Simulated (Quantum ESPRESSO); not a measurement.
Quantum ESPRESSO is run on SnS (Pnma, 8 atoms in the cell), and the run fails. The aim is a self-consistent single point with DFT, PBE, plane waves, GBRV 1.5 ultrasoft (PBE) pseudopotentials.

Cell that was meant: a = 11.3920 Å, b = 3.9569 Å, c = 4.5328 Å, α = 90.00°, β = 90.00°, γ = 90.00°.

Part of the input:

```fortran
 occupations = 'smearing'
 smearing = 'fermi-dirac'
 degauss = 0.0036749
/
ATOMIC_SPECIES
Sn   118.7100  sn_pbe_v1.4.uspp.F.UPF
S     32.0600  s_pbe_v1.4.uspp.F.UPF
```

The program printed (abridged):

```
     This program is part of the open-source Quantum ESPRESSO suite
     for quantum simulation of materials; please cite

 %%%%%%%%%%%%%%%%%%%%%%%%%%%%%%%%%%%%%%%%%%%%%%%%%%%%%%%%%%%%%%%%%%%%%%%%%%%%%%
     Error in routine  read_namelists (1):
      bad line in namelist &electrons: "2 4 4  0 0 0" (error could be in the previous line)
 %%%%%%%%%%%%%%%%%%%%%%%%%%%%%%%%%%%%%%%%%%%%%%%%%%%%%%%%%%%%%%%%%%%%%%%%%%%%%%

     stopping ...
```

**Question.** From the messages shown, name the fault and mend the input.

**Answer.** The fault is a required namelist left out. The program reads the namelists in a fixed order, even empty ones. To fix it, add the namelist. The program stopped before any SCF iteration.

The sound input it was made from differs as follows (other fixes are possible):
```diff
+/
+&ELECTRONS
+ conv_thr = 1.0e-11
```

With that input, the run converged in 13 iterations: free energy E − TS -9981.2816 eV; top of the valence band (on the code's own zero) 7.43 eV; gap on the k-point mesh 1.26 eV; pressure 1.19 GPa; largest force (vector length) 0.190 eV/Å (DFT, PBE, plane waves, GBRV 1.5 ultrasoft (PBE) pseudopotentials).

On the sound input: the starting cell comes from a database of computed structures (which also holds hypothetical and non-ambient phases and stackings), without a prior relaxation at this level.
